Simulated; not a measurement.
Input of the mobility step, r2SCAN, finite-displacement electron-phonon coupling, linearised Boltzmann equation, Si (Fd-3m). Condition of this run: hydrostatic pressure 6 GPa (the target of the relaxation).

Input:
```
crystal:
  lattice:
    - [0.0, 2.672609073, 2.672609073]
    - [2.672609073, 0.0, 2.672609073]
    - [2.672609073, 2.672609073, 0.0]
  atoms:
    - { symbol: Si, position: [0.0, 0.0, 0.0] }
    - { symbol: Si, position: [0.25, 0.25, 0.25] }
kpoints:
  mp_grid: { grid: [8, 8, 8] }
hamiltonian:
  xc: r2scan
  pseudopotentials: { kind: paw }
scf:
  occupations: { method: fixed }
phonons:
  supercell: [4, 4, 4]
  carrier_mobility: { temperatures: [150, 200, 250, 300, 350, 400, 500, 600] }
```

An excerpt of its output:

```
--- Carrier mobility (electrons): potentials and phonons of a 4×4×4 supercell ---
  scattering by the run's harmonic phonons alone; scattering by impurities, by other carriers and their screening is left out, and so is spin–orbit coupling
  band edge at 7.3408 eV
  valley at (0.0000 0.4200 0.4200), 6 points alike, 0.00 meV above the edge
  a displaced site's charge and quadrupole, each over the dielectric constant: up to 0.000 e and 0.530 e·Å; the charges' sum missed by 0.104 e
  the run chose the mesh 100×100×100 (1.4 steps from a valley's bottom to the thermal energy of 150 K, as the couplings on a denser one leave too little of the memory); type phonons.carrier_mobility.mesh for another
  mobility, cm²/(V·s), of a tensor a third of its trace; what the velocities' spread within the cells of the mesh adds; mean energy transported, in kT; Lorenz number, in (k/e)²:
           mesh  steps/k_T     T (K)         cm⁻³     solution         MRTA        SERTA  in cells    energy    Lorenz
    100×100×100       1.44    150.00          few     7.5778e3     7.5473e3     7.2875e3    8.18 %     1.824     1.429
    100×100×100       1.67    200.00          few     4.1351e3     4.1223e3     3.9936e3    6.22 %     1.753     1.280
    100×100×100       1.86    250.00          few     2.5171e3     2.5110e3     2.4412e3    5.09 %     1.699     1.238
    100×100×100       2.04    300.00          few     1.6647e3     1.6615e3     1.6202e3    4.35 %     1.662     1.246
    100×100×100       2.20    350.00          few     1.1718e3     1.1700e3     1.1437e3    3.84 %     1.637     1.273
    100×100×100       2.35    400.00          few     8.6449e2     8.6337e2     8.4564e2    3.45 %     1.621     1.307
    100×100×100       2.63    500.00          few     5.2088e2     5.2038e2     5.1131e2    2.91 %     1.604     1.386
    100×100×100       2.88    600.00          few     3.4501e2     3.4473e2     3.3957e2    2.54 %     1.603     1.466
       50×50×50       0.72    150.00          few     8.1055e3     8.0723e3     8.0086e3   32.04 %     1.747     1.432
       50×50×50       0.83    200.00          few     4.2792e3     4.2654e3     4.2262e3   24.75 %     1.713     1.287
       50×50×50       0.93    250.00          few     2.5684e3     2.5620e3     2.5380e3   20.42 %     1.676     1.246
       50×50×50       1.02    300.00          few     1.6873e3     1.6839e3     1.6685e3   17.55 %     1.648     1.253
       50×50×50       1.10    350.00          few     1.1837e3     1.1818e3     1.1714e3   15.49 %     1.628     1.279
       50×50×50       1.18    400.00          few     8.7166e2     8.7047e2     8.6317e2   13.94 %     1.615     1.313
       50×50×50       1.32    500.00          few     5.2429e2     5.2375e2     5.1978e2   11.74 %     1.602     1.390
       50×50×50       1.44    600.00          few     3.4707e2     3.4678e2     3.4446e2   10.25 %     1.602     1.469
  SERTA leaves out what is scattered into a state
  not converged in the mesh: from the mesh of half the divisions the mobility moves by up to 6.96 %; 8.2 % of it stand in the velocities' spread within the cells; MRTA moves by up to 6.96 %
  the changes of the potential over all sites missed a rigid shift's by 0.01 % (the site terms' by 0.12 %, the kinetic term's by 0.09 %)
  the long waves of the potentials, up to 0.509 1/Å, are read off 3 elongated supercells
  the phonons are corrected at the wavevectors of the elongated supercells: the repeat alone misses a frequency there by up to 8.39 %, and what leaves one of them out by up to 5.63 %
```

Scattering by harmonic phonons alone: no impurities, screening or carrier-carrier scattering, bands fixed at 0 K. From a coarser fine mesh the values given move by up to 7 %. The mesh was bound by memory.
